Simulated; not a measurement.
N on the 1x1 (001) surface of tetragonal WSi2 (cut with top plane Si), one in a 2x2 cell, energies for each (41.7 Å²). Energies are against ½ N2(g), without zero-point or thermal terms; each row is named by its start. Symmetry kept N from sliding sideways off its site as it relaxed, so a weakly bound site need not be a true minimum.

These are PBE (plane waves to 420 eV, PAW) values and carry that method's errors.

### Question
Which site binds most strongly?
A) over W at depth 1.3 Å
B) top Si
C) bridge Si-Si (span 3.2 Å)

### Answer
C, bridge Si-Si (span 3.2 Å). Adsorption energies: bridge Si-Si (span 3.2 Å) -0.79 eV; over W at depth 1.3 Å -0.01 eV; top Si 2.27 eV.
